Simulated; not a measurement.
**SiC/AlN (001) superlattice on AlN, mixed-cation interfaces in a 2x1 pattern (AlN held in this type, which need not be the stable form)**

A (001) superlattice of 6 double layers of SiC and 6 of AlN (both in the zinc blende type), in-plane lattice that of AlN; at each interface one plane holds the two cations half and half, in a 2x1 pattern; the cell holds Al12Si12C12N12 (AlN held in this type, which need not be the stable form). The two interfaces are not equivalent: at one each C next to the mixed plane binds to both Al and Si there and each N to only one kind, at the other it is the reverse. The layers can therefore carry an electric field, and the single offset given stands for both interfaces together. Offsets are the edge of AlN less that of SiC.

Levels used, each named beside its values: PBE (plane waves to 420 eV, PAW); r2SCAN (plane waves to 500 eV, PAW); HSE06 (plane waves to 420 eV, PAW). Geometries and values that name no level are of the first. Spin–orbit coupling is left out; PBE gaps are too small against experiment. Its k-point mesh 4×8×1, Fermi–Dirac width 0.01 eV. HSE06 ran on meshes of its own (6×6×5); its edges and gaps are taken over the mesh and over extra points off it, mostly where PBE has its edges.

```
Property                                                                               Result
----------------------------------------------------------------------  ---------------------
period                                                                                26.28 Å
in-plane lattice vector                                                               6.227 Å
strain of bulk SiC held on this lattice, in plane and along the normal  +0.53 %, then -0.36 %
PBE gap of the superlattice over the mesh and listed points off it                    0.80 eV
r2SCAN gap of the superlattice over the mesh and listed points off it                 1.19 eV
valence offset, AlN less SiC (PBE)                                                   -2.29 eV
conduction offset, AlN less SiC (PBE)                                                -0.27 eV
alignment (PBE)                                                           type II (staggered)
valence offset, AlN less SiC (HSE06 edges on the PBE line-up)                        -2.62 eV
conduction offset, AlN less SiC (HSE06 edges on the PBE line-up)                     -0.24 eV
alignment (HSE06 edges on the PBE line-up)                                type II (staggered)
```

```
CELL_PARAMETERS angstrom
      6.22693     0.00000     0.00000
      0.00000     3.11347     0.00000
      0.00000     0.00000    26.28149
ATOMIC_POSITIONS crystal
  Al 0.00000 0.00000 0.99854
  Si 0.50000 0.00000 0.00252
  C  0.25778 0.00000 0.04159
  C  0.74222 0.00000 0.04159
  Si 0.25308 0.50000 0.08290
  Si 0.74692 0.50000 0.08290
  C  0.00000 0.50000 0.12360
  C  0.50000 0.50000 0.12537
  Si 0.00000 0.00000 0.16557
  Si 0.50000 0.00000 0.16651
  C  0.24862 0.00000 0.20750
  C  0.75138 0.00000 0.20750
  Si 0.24906 0.50000 0.24906
  Si 0.75094 0.50000 0.24906
  C  0.00000 0.50000 0.29097
  C  0.50000 0.50000 0.29006
  Si 0.00000 0.00000 0.33257
  Si 0.50000 0.00000 0.33159
  C  0.25322 0.00000 0.37351
  C  0.74678 0.00000 0.37351
  Si 0.24644 0.50000 0.41519
  Si 0.75356 0.50000 0.41519
  C  0.00000 0.50000 0.45460
  C  0.50000 0.50000 0.45863
  Al 0.00000 0.00000 0.49701
  Si 0.50000 0.00000 0.49865
  N  0.26440 0.00000 0.53992
  N  0.73560 0.00000 0.53992
  Al 0.25501 0.50000 0.58154
  Al 0.74499 0.50000 0.58154
  N  0.00000 0.50000 0.62185
  N  0.50000 0.50000 0.62468
  Al 0.00000 0.00000 0.66451
  Al 0.50000 0.00000 0.66601
  N  0.24782 0.00000 0.70705
  N  0.75218 0.00000 0.70705
  Al 0.24850 0.50000 0.74901
  Al 0.75150 0.50000 0.74901
  N  0.00000 0.50000 0.79144
  N  0.50000 0.50000 0.79021
  Al 0.00000 0.00000 0.83344
  Al 0.50000 0.00000 0.83213
  N  0.25375 0.00000 0.87460
  N  0.74625 0.00000 0.87460
  Al 0.24852 0.50000 0.91644
  Al 0.75148 0.50000 0.91644
  N  0.00000 0.50000 0.95565
  N  0.50000 0.50000 0.96074
```
